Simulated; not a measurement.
## (SrHfO3)1/(SrSnO3)7 cubic perovskite (001) superlattice on SrHfO3 (SrHfO3 and SrSnO3 held in this type, which need not be the stable form; untilted and non-polar, as the cell's symmetry holds it, where a distortion can lie lower)

A (001) superlattice of 1 unit cells of SrHfO3 and 7 of SrSnO3 (both in the cubic perovskite type), in-plane lattice that of SrHfO3; the cell holds Sr8O24Hf1Sn7 (SrHfO3 and SrSnO3 held in this type, which need not be the stable form; untilted and non-polar, as the cell's symmetry holds it, where a distortion can lie lower).

The numbers are results of PBE (plane waves to 420 eV, PAW), not measurements. Spin–orbit coupling is left out. Its k-point mesh 6×6×1, Fermi–Dirac width 0.01 eV.

| Item | Result |
|---|---|
| period | 32.72 Å |
| in-plane lattice vector | 4.150 Å |
| strain of bulk SrSnO3 held on this lattice, in plane and along the normal | +1.06 %, then -0.56 % |
| PBE gap of the superlattice over the mesh and listed points off it | 0.91 eV |

```xyz
40
Lattice="4.1504 0.0000 0.0000 0.0000 4.1504 0.0000 0.0000 0.0000 32.7159" Properties=species:S:1:pos:R:3 pbc="T T T"
Sr     0.0000     0.0000    -0.0148
O      2.0752     2.0752     0.0010
Hf     2.0752     2.0752     2.0670
O      2.0752     0.0000     2.0670
O      0.0000     2.0752     2.0670
Sr     0.0000     0.0000     4.1488
O      2.0752     2.0752     4.1330
Sn     2.0752     2.0752     6.1697
O      2.0752     0.0000     6.1631
O      0.0000     2.0752     6.1631
Sr     0.0000     0.0000     8.2150
O      2.0752     2.0752     8.2132
Sn     2.0752     2.0752    10.2553
O      2.0752     0.0000    10.2550
O      0.0000     2.0752    10.2550
Sr     0.0000     0.0000    12.2982
O      2.0752     2.0752    12.2978
Sn     2.0752     2.0752    14.3402
O      2.0752     0.0000    14.3402
O      0.0000     2.0752    14.3402
Sr     0.0000     0.0000    16.3827
O      2.0752     2.0752    16.3826
Sn     2.0752     2.0752    18.4250
O      2.0752     0.0000    18.4250
O      0.0000     2.0752    18.4250
Sr     0.0000     0.0000    20.4673
O      2.0752     2.0752    20.4674
Sn     2.0752     2.0752    22.5098
O      2.0752     0.0000    22.5098
O      0.0000     2.0752    22.5098
Sr     0.0000     0.0000    24.5518
O      2.0752     2.0752    24.5522
Sn     2.0752     2.0752    26.5947
O      2.0752     0.0000    26.5950
O      0.0000     2.0752    26.5950
Sr     0.0000     0.0000    28.6349
O      2.0752     2.0752    28.6368
Sn     2.0752     2.0752    30.6803
O      2.0752     0.0000    30.6869
O      0.0000     2.0752    30.6869
```
